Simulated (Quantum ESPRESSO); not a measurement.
Quantum ESPRESSO run on Nb₅Si₃ (I4/mcm, 16 atoms in the cell): self-consistent single point

Level of theory: LDA (PZ), GBRV 1.5 ultrasoft (LDA) pseudopotentials (plane waves; Quantum ESPRESSO 7.5).

This input was run:

```fortran
&CONTROL
   calculation = 'scf',
   prefix = 'nb5si3',
   outdir = './work',
   pseudo_dir = './',
   tprnfor = .true.,
   tstress = .true.,
/
&SYSTEM
   ibrav = 0,
   nat = 16,
   ntyp = 2,
   ecutwfc = 40,
   ecutrho = 320,
   occupations = 'smearing',
   smearing = 'cold',
   degauss = 0.019992,
/
&ELECTRONS
   conv_thr = 1.0d-10,
/
ATOMIC_SPECIES
Nb    92.9064  nb_lda_v1.uspp.F.UPF
Si    28.0850  si_lda_v1.uspp.F.UPF
CELL_PARAMETERS {angstrom}
  -3.30061500     3.30061500     5.96356000
   3.30061500    -3.30061500     5.96356000
   3.30061500     3.30061500    -5.96356000
ATOMIC_POSITIONS {crystal}
Nb    0.01755000    0.18481000    0.50000000
Nb    0.98245000    0.81519000    0.50000000
Nb    0.18481000    0.68481000    0.16726000
Nb    0.81519000    0.31519000    0.83274000
Nb    0.68481000    0.51755000    0.50000000
Nb    0.31519000    0.48245000    0.50000000
Nb    0.51755000    0.01755000    0.83274000
Nb    0.48245000    0.98245000    0.16726000
Nb    0.50000000    0.50000000    0.00000000
Nb    0.00000000    0.00000000    0.00000000
Si    0.12846000    0.62846000    0.75692000
Si    0.87154000    0.37154000    0.24308000
Si    0.62846000    0.87154000    0.50000000
Si    0.37154000    0.12846000    0.50000000
Si    0.75000000    0.75000000    0.00000000
Si    0.25000000    0.25000000    0.00000000
K_POINTS {automatic}
5 5 5  0 0 0
```

The program printed (abridged):

```
     Message from routine setup:
     using ibrav=0 with symmetry is DISCOURAGED, use correct ibrav instead
     G-vector sticks info
     --------------------
     sticks:   dense  smooth     PW     G-vecs:    dense   smooth      PW
     Sum        5063    2527    719               169593    59921    9109

     bravais-lattice index     =            0
     lattice parameter (alat)  =      14.3111  a.u.
     unit-cell volume          =    1753.6864 (a.u.)^3
     number of atoms/cell      =           16
     number of atomic types    =            2
     number of electrons       =       154.00
     number of Kohn-Sham states=           92
     kinetic-energy cutoff     =      40.0000  Ry
     charge density cutoff     =     320.0000  Ry
     scf convergence threshold =      1.0E-10
     mixing beta               =       0.7000
     number of iterations used =            8  plain     mixing
     Exchange-correlation= SLA  PZ   NOGX NOGC
                           (   1   1   0   0   0   0   0)

     crystal axes: (cart. coord. in units of alat)
               a(1) = (  -0.435833   0.435833   0.787464 )
               a(2) = (   0.435833  -0.435833   0.787464 )
               a(3) = (   0.435833   0.435833  -0.787464 )

     reciprocal axes: (cart. coord. in units 2 pi/alat)
               b(1) = (  0.000000  1.147229  0.634950 )
               b(2) = (  1.147229  0.000000  0.634950 )
               b(3) = (  1.147229  1.147229  0.000000 )

     ./nb_lda_v1.uspp.F.UPF
     Pseudo is Ultrasoft + core correction, Zval = 13.0
     Using radial grid of  887 points,  6 beta functions with:
     Q(r) pseudized with  6 coefficients,  rinner =    1.000   1.000   1.000
                                                       1.000   1.000

     ./si_lda_v1.uspp.F.UPF
     Pseudo is Ultrasoft + core correction, Zval =  4.0
     Using radial grid of  899 points,  6 beta functions with:
   [... lines left out ...]
         9        Nb     tau(   9) = (   0.0000000   0.0000000   0.7874639  )
        10        Nb     tau(  10) = (   0.0000000   0.0000000   0.0000000  )
        11        Si     tau(  11) = (   0.5478070   0.1119742   0.0000000  )
        12        Si     tau(  12) = (  -0.1119742   0.3238587   0.7874639  )
        13        Si     tau(  13) = (   0.3238587   0.1119742   0.7874639  )
        14        Si     tau(  14) = (   0.1119742   0.3238587   0.0000000  )
        15        Si     tau(  15) = (   0.0000000   0.0000000   1.1811959  )
        16        Si     tau(  16) = (   0.0000000   0.0000000   0.3937320  )

     number of k points=    18  Marzari-Vanderbilt smearing, width (Ry)=  0.0200
                       cart. coord. in units 2pi/alat
        k(    1) = (   0.0000000   0.0000000   0.0000000), wk =   0.0160000
        k(    2) = (   0.2294458   0.2294458   0.0000000), wk =   0.0640000
        k(    3) = (   0.4588915   0.4588915   0.0000000), wk =   0.0640000
   [... 15 lines left out ...]

     Dense  grid:   169593 G-vectors     FFT dimensions: (  90,  90,  81)

     Smooth grid:    59921 G-vectors     FFT dimensions: (  60,  60,  60)

     Initial potential from superposition of free atoms

     starting charge     153.9748, renormalised to     154.0000
     Self-consistent Calculation

     iteration #  1     ecut=    40.00 Ry     beta= 0.70
     Davidson diagonalization with overlap
     ethr =  1.00E-02,  avg # of iterations =  2.0

     total energy              =   -1238.69975443 Ry
     estimated scf accuracy    <       2.02208450 Ry

     iteration #  2     ecut=    40.00 Ry     beta= 0.70
     Davidson diagonalization with overlap
     ethr =  1.31E-03,  avg # of iterations =  3.8

     total energy              =   -1238.62383767 Ry
     estimated scf accuracy    <       3.41467176 Ry

     iteration #  3     ecut=    40.00 Ry     beta= 0.70
     Davidson diagonalization with overlap
     ethr =  1.31E-03,  avg # of iterations =  4.3

     total energy              =   -1239.00865328 Ry
     estimated scf accuracy    <       4.47938590 Ry

   [... 11 blocks of this kind left out ...]

     iteration # 15     ecut=    40.00 Ry     beta= 0.70
     Davidson diagonalization with overlap
     ethr =  3.18E-13,  avg # of iterations =  5.3

     total energy              =   -1239.52915395 Ry
     estimated scf accuracy    <          5.2E-10 Ry

     iteration # 16     ecut=    40.00 Ry     beta= 0.70
     Davidson diagonalization with overlap
     ethr =  3.18E-13,  avg # of iterations =  2.0
     End of self-consistent calculation

          k = 0.0000 0.0000 0.0000 (  7479 PWs)   bands (ev):

   -38.8630 -38.8068 -38.8028 -38.8028 -38.7748 -38.7735 -38.7580 -38.7580
   -38.6600 -38.6448 -15.2853 -15.2673 -15.2601 -15.2523 -15.2523 -15.1438
   -15.1283 -15.1283 -15.0848 -15.0848 -15.0173 -15.0023 -14.9725 -14.9295
   -14.9295 -14.9031 -14.8945 -14.8800 -14.8129 -14.7855 -14.7855 -14.7621
   -14.7241 -14.7241 -14.7006 -14.7006 -14.6315 -14.6144 -14.6144 -14.5936
     5.1179   6.2486   7.6763   8.1749   8.7286   8.7286  10.6963  10.7209
    11.1982  11.3731  11.3731  11.4319  12.3383  12.3383  12.5959  12.7027
    12.8466  12.8466  13.0680  13.0680  13.0805  13.4268  13.5779  13.8212
    13.8212  13.8987  13.9772  14.1891  14.6437  14.6437  14.8080  14.9566
    14.9737  14.9797  15.2844  15.3919  15.3919  16.4070  16.4070  16.8523
    17.0028  17.0028  17.1165  17.1348  17.3857  17.4025  17.4025  17.4259
    17.4625  17.4625  17.7741  18.1726

          k = 0.2294 0.2294 0.0000 (  7524 PWs)   bands (ev):

   -38.8548 -38.8129 -38.8075 -38.8029 -38.7732 -38.7650 -38.7637 -38.7631
   -38.6548 -38.6467 -15.2952 -15.2665 -15.2362 -15.2289 -15.1913 -15.1879
   -15.1259 -15.1229 -15.1198 -15.1101 -15.0455 -14.9798 -14.9791 -14.9391
   -14.9155 -14.8946 -14.8890 -14.8743 -14.8382 -14.8010 -14.7543 -14.7498
   -14.7286 -14.7192 -14.6976 -14.6967 -14.6295 -14.6257 -14.6226 -14.6031
     5.3826   6.2511   7.6768   8.0396   8.3565   8.4834  10.7890  10.8852
    11.0932  11.1997  11.3082  11.7715  12.2515  12.4427  12.4987  12.7713
    12.9254  13.0068  13.1039  13.1523  13.4072  13.4130  13.6406  13.6906
    13.8272  13.8688  14.1681  14.1757  14.3148  14.3257  14.5773  14.6641
    14.7451  14.8536  15.1936  15.9396  16.0314  16.1662  16.3461  16.5796
    16.9426  16.9507  17.1329  17.3299  17.3485  17.4690  17.5175  17.6941
    17.8052  17.9293  18.1253  18.2484

   [... 16 blocks of this kind left out ...]

     the Fermi energy is    15.9964 ev

!    total energy              =   -1239.52915395 Ry
     estimated scf accuracy    <          3.3E-11 Ry
     smearing contrib. (-TS)   =      -0.00065944 Ry
   [... lines left out ...]
     atom    4 type  1   force =     0.00081954    0.00081954   -0.00119884
     atom    5 type  1   force =     0.00081954   -0.00081954    0.00119884
     atom    6 type  1   force =    -0.00081954    0.00081954   -0.00119884
     atom    7 type  1   force =     0.00081954    0.00081954    0.00119884
     atom    8 type  1   force =    -0.00081954   -0.00081954   -0.00119884
     atom    9 type  1   force =    -0.00000000   -0.00000000    0.00000000
     atom   10 type  1   force =     0.00000000    0.00000000    0.00000000
     atom   11 type  2   force =     0.00421679    0.00421679   -0.00000000
     atom   12 type  2   force =    -0.00421679   -0.00421679    0.00000000
     atom   13 type  2   force =    -0.00421679    0.00421679    0.00000000
     atom   14 type  2   force =     0.00421679   -0.00421679    0.00000000
     atom   15 type  2   force =    -0.00000000    0.00000000   -0.00000000
     atom   16 type  2   force =     0.00000000    0.00000000    0.00000000

     Total force =     0.012826     Total SCF correction =     0.000020

          total   stress  (Ry/bohr**3)                   (kbar)     P=      -87.76
  -0.00059959  -0.00000000  -0.00000000          -88.20       -0.00       -0.00
  -0.00000000  -0.00059959  -0.00000000           -0.00      -88.20       -0.00
  -0.00000000  -0.00000000  -0.00059052           -0.00       -0.00      -86.87

   JOB DONE.
```

The run converged in 16 iterations.

The starting cell comes from a database of computed structures (which also holds hypothetical and non-ambient phases and stackings), without a prior relaxation at this level. Spin polarisation is off. With a pressure of about -9 GPa the cell is away from its equilibrium volume at this level.

Cost on one core of a shared machine: roughly 6 min.
